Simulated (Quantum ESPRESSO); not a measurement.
**Input and output of a self-consistent single point for a (001) slab of MoSi2 (cut from a parent of space group no. 139; 6 atoms in the cell) (Quantum ESPRESSO)**

Level of theory: PBE, PSlibrary PAW (PBE) pseudopotentials (plane waves; Quantum ESPRESSO).

This input was run:

```fortran
&control
 calculation = 'scf',
 prefix = 'mosi2',
 outdir = './work',
 pseudo_dir = './',
 verbosity = 'high',
 tprnfor = .true.,
 tstress = .true.,
/
&system
 ibrav = 0,
 nat = 6,
 ntyp = 2,
 ecutwfc = 55,
 ecutrho = 330,
 occupations = 'smearing',
 smearing = 'marzari-vanderbilt',
 degauss = 0.019992,
/
&electrons
 conv_thr = 1.0d-9,
 mixing_beta = 0.2,
/
ATOMIC_SPECIES
Si    28.0850  Si.pbe-n-kjpaw_psl.1.0.0.UPF
Mo    95.9500  Mo.pbe-spn-kjpaw_psl.1.0.0.UPF
ATOMIC_POSITIONS alat
Si    0.5033790000    0.4928190000    1.5447494846
Si   -0.0314230000   -0.0091810000    1.9721392349
Si    0.0025750000   -0.0063370000    2.8028963702
Si    0.5082830000    0.4968010000    3.1854079275
Mo    0.0166450000    0.0086970000    3.6036900142
Mo    0.5005420000    0.5172010000    2.3750424694
K_POINTS automatic
6 6 1  0 0 0
CELL_PARAMETERS angstrom
   3.2100000000     0.0000000000     0.0000000000
   0.0000000000     3.2100000000     0.0000000000
   0.0000000000     0.0000000000    16.5547000000
```

Output (repeated stretches shortened):

```
     file Si.pbe-n-kjpaw_psl.1.0.0.UPF: wavefunction(s)  3S 3P renormalized
     file Mo.pbe-spn-kjpaw_psl.1.0.0.UPF: wavefunction(s)  4S 4D renormalized
     G-vector sticks info
     --------------------
     sticks:   dense  smooth     PW     G-vecs:    dense   smooth      PW
     Sum         973     657    193               116609    63467   10513

     bravais-lattice index     =            0
     lattice parameter (alat)  =       6.0660  a.u.
     unit-cell volume          =    1151.1396 (a.u.)^3
     number of atoms/cell      =            6
     number of atomic types    =            2
     number of electrons       =        44.00
     number of Kohn-Sham states=           26
     kinetic-energy cutoff     =      55.0000  Ry
     charge density cutoff     =     330.0000  Ry
     scf convergence threshold =      1.0E-09
     mixing beta               =       0.2000
     number of iterations used =            8  plain     mixing
     Exchange-correlation= SLA  PW   PBX  PBC
                           (   1   4   3   4   0   0   0)

     crystal axes: (cart. coord. in units of alat)
               a(1) = (   1.000000   0.000000   0.000000 )
               a(2) = (   0.000000   1.000000   0.000000 )
               a(3) = (   0.000000   0.000000   5.157227 )

     reciprocal axes: (cart. coord. in units 2 pi/alat)
               b(1) = (  1.000000  0.000000  0.000000 )
               b(2) = (  0.000000  1.000000  0.000000 )
               b(3) = (  0.000000  0.000000  0.193903 )

     ./Si.pbe-n-kjpaw_psl.1.0.0.UPF
     Pseudo is Projector augmented-wave + core cor, Zval =  4.0
     Shape of augmentation charge: PSQ
     Using radial grid of 1141 points,  6 beta functions with:
     Q(r) pseudized with 0 coefficients

     ./Mo.pbe-spn-kjpaw_psl.1.0.0.UPF
     Pseudo is Projector augmented-wave + core cor, Zval = 14.0
     Shape of augmentation charge: PSQ
   [... lines left out ...]

   Crystallographic axes

     site n.     atom                  positions (cryst. coord.)
         1        Si     tau(   1) = (  0.5033790  0.4928190  0.2995310  )
         2        Si     tau(   2) = ( -0.0314230 -0.0091810  0.3824030  )
         3        Si     tau(   3) = (  0.0025750 -0.0063370  0.5434890  )
         4        Si     tau(   4) = (  0.5082830  0.4968010  0.6176590  )
         5        Mo     tau(   5) = (  0.0166450  0.0086970  0.6987650  )
         6        Mo     tau(   6) = (  0.5005420  0.5172010  0.4605270  )

     number of k points=    20  Marzari-Vanderbilt smearing, width (Ry)=  0.0200
                       cart. coord. in units 2pi/alat
        k(    1) = (   0.0000000   0.0000000   0.0000000), wk =   0.0555556
        k(    2) = (   0.0000000   0.1666667   0.0000000), wk =   0.1111111
        k(    3) = (   0.0000000   0.3333333   0.0000000), wk =   0.1111111
   [... 17 lines left out ...]

     Dense  grid:   116609 G-vectors     FFT dimensions: (  36,  36, 192)

     Smooth grid:    63467 G-vectors     FFT dimensions: (  30,  30, 150)

     Initial potential from superposition of free atoms

     starting charge      43.9961, renormalised to      44.0000

     negative rho (up, down):  8.799E-05 0.000E+00
     Self-consistent Calculation

     iteration #  1     ecut=    55.00 Ry     beta= 0.20
     Davidson diagonalization with overlap

---- Real-time Memory Report at c_bands before calling an iterative solver
           411 MiB given to the printing process from OS
           136 MiB allocation reported by mallinfo(arena+hblkhd)
------------------
     ethr =  1.00E-02,  avg # of iterations =  2.0

     negative rho (up, down):  9.847E-05 0.000E+00

     total energy              =    -914.24990942 Ry
     estimated scf accuracy    <       1.49827961 Ry

     iteration #  2     ecut=    55.00 Ry     beta= 0.20
     Davidson diagonalization with overlap

---- Real-time Memory Report at c_bands before calling an iterative solver
           503 MiB given to the printing process from OS
           173 MiB allocation reported by mallinfo(arena+hblkhd)
------------------
     ethr =  3.41E-03,  avg # of iterations =  3.1

     negative rho (up, down):  9.928E-05 0.000E+00

     total energy              =    -914.13210031 Ry
   [... lines left out ...]
     estimated scf accuracy    <       9.26840941 Ry

   [... 17 blocks of this kind left out ...]

     iteration # 21     ecut=    55.00 Ry     beta= 0.20
     Davidson diagonalization with overlap

---- Real-time Memory Report at c_bands before calling an iterative solver
           525 MiB given to the printing process from OS
           189 MiB allocation reported by mallinfo(arena+hblkhd)
------------------
     ethr =  6.28E-12,  avg # of iterations =  3.9

     negative rho (up, down):  1.298E-04 0.000E+00

     total energy              =    -914.60774267 Ry
     estimated scf accuracy    <          1.3E-09 Ry

     iteration # 22     ecut=    55.00 Ry     beta= 0.20
     Davidson diagonalization with overlap

---- Real-time Memory Report at c_bands before calling an iterative solver
           525 MiB given to the printing process from OS
           189 MiB allocation reported by mallinfo(arena+hblkhd)
------------------
     ethr =  3.03E-12,  avg # of iterations =  2.6

     negative rho (up, down):  1.299E-04 0.000E+00
     End of self-consistent calculation

          k = 0.0000 0.0000 0.0000 (  7881 PWs)   bands (ev):

   -55.6144 -55.3838 -29.8142 -29.5726 -29.5712 -29.5332 -29.4632 -29.4581
    -7.4694  -6.2598  -3.0842  -0.5404   1.5940   2.1283   2.9112   3.1727
     3.1970   3.4428   4.4402   4.4797   4.9451   5.8304   6.3411   6.3875
     6.4079   6.7986

     occupation numbers
     1.0000   1.0000   1.0000   1.0000   1.0000   1.0000   1.0000   1.0000
     1.0000   1.0000   1.0000   1.0000   1.0000   1.0000   1.0000   1.0000
     1.0000   1.0000   1.0110   1.0173   0.8524   0.0000   0.0000   0.0000
     0.0000   0.0000

          k = 0.0000 0.1667 0.0000 (  7904 PWs)   bands (ev):

   -55.6106 -55.3796 -29.8084 -29.6266 -29.5665 -29.5300 -29.5207 -29.4522
    -7.0676  -5.9107  -2.7098  -0.3394   1.1354   1.6662   2.2585   2.9874
     3.3080   3.4312   4.1940   4.2967   4.8706   5.0436   5.7417   5.8900
     6.9842   7.2258

     occupation numbers
     1.0000   1.0000   1.0000   1.0000   1.0000   1.0000   1.0000   1.0000
     1.0000   1.0000   1.0000   1.0000   1.0000   1.0000   1.0000   1.0000
     1.0000   1.0000   1.0002   1.0014   0.9928   0.5951   0.0001   0.0000
     0.0000   0.0000

   [... 18 blocks of this kind left out ...]

     the Fermi energy is     5.1161 ev

!    total energy              =    -914.60774267 Ry
     estimated scf accuracy    <          3.6E-10 Ry
     smearing contrib. (-TS)   =       0.00093051 Ry
     internal energy E=F+TS    =    -914.60867318 Ry

     The total energy is F=E-TS. E is the sum of the following terms:
     one-electron contribution =   -1021.57567528 Ry
     hartree contribution      =     522.28715381 Ry
     xc contribution           =     -63.63595967 Ry
     ewald contribution        =     245.36968520 Ry
     one-center paw contrib.   =    -597.05387723 Ry
      -> PAW hartree energy AE =     177.59313711 Ry
      -> PAW hartree energy PS =    -176.46463069 Ry
      -> PAW xc energy AE      =    -653.72612291 Ry
      -> PAW xc energy PS      =      55.54373926 Ry
      -> total E_H with PAW    =     523.41566023 Ry
      -> total E_XC with PAW   =    -661.81834332 Ry

     convergence has been achieved in  22 iterations

     negative rho (up, down):  1.299E-04 0.000E+00

     Forces acting on atoms (cartesian axes, Ry/au):

     atom    1 type  1   force =    -0.00725048    0.00064016    0.00638202
     atom    2 type  1   force =     0.02741839    0.01571505   -0.01484340
     atom    3 type  1   force =     0.00055538    0.01047848   -0.00519657
     atom    4 type  1   force =    -0.00016928    0.00577654    0.06021792
     atom    5 type  2   force =    -0.00659247   -0.00471079   -0.06000082
     atom    6 type  2   force =    -0.01396154   -0.02789945    0.01344085

     Total force =     0.099645     Total SCF correction =     0.000073

     negative rho (up, down):  1.299E-04 0.000E+00
          total   stress  (Ry/bohr**3)                   (kbar)     P=      -37.16
  -0.00030051   0.00002326  -0.00006894          -44.21        3.42      -10.14
   0.00002326  -0.00029956  -0.00001823            3.42      -44.07       -2.68
  -0.00006894  -0.00001823  -0.00015782          -10.14       -2.68      -23.22

   JOB DONE.
```

The run converged in 22 iterations.

The starting cell has typed, rounded lattice constants, without a prior relaxation at this level. The slab is cut from that crystal, and its faces are unrelaxed. Its atoms were displaced at random. Spin polarisation is off. The two faces of this cut differ, and no dipole correction was used. Forces in this geometry exceed 1 eV/Å.

Cost on one core of a shared machine: roughly 2 min.
